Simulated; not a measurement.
The reference is Ta in the bcc (W type) structure (space group Im-3m, No. 229; a = 3.282 Å; relaxed with 0.1 eV smearing). Axes: x, y, z lie along the cube axes.

Calculations: Kohn–Sham DFT with the PBEsol functional, run with PAW and 420 eV plane waves, without spin-orbit coupling.

Strains are applied to the cell and any free atomic positions relax.

One change was made to it. Results:

The energy increases by 1.2 meV/atom; the shortest interatomic distance falls by 0.0163 Å to 2.826 Å; the pressure (mean of the normal stresses, compression positive) stays 0.0 GPa.

Question: What was done to the base?
A. tensor shear ε_xy = +0.29 %
B. tensor shear ε_xy = +0.86 %
C. tensor shear ε_xy = +2.00 %
D. tensor shear ε_xy = +1.71 %
E. tensor shear ε_xy = +1.43 %

Answer: B, tensor shear ε_xy = +0.86 %. For comparison, the shortest interatomic distance in the other runs: tensor shear ε_xy = +2.00 % gives 2.805 Å; tensor shear ε_xy = +1.43 % gives 2.816 Å; tensor shear ε_xy = +0.29 % gives 2.837 Å; tensor shear ε_xy = +1.71 % gives 2.810 Å.

Whether these cells are dynamically stable was not tested. All final runs are without spin polarisation.
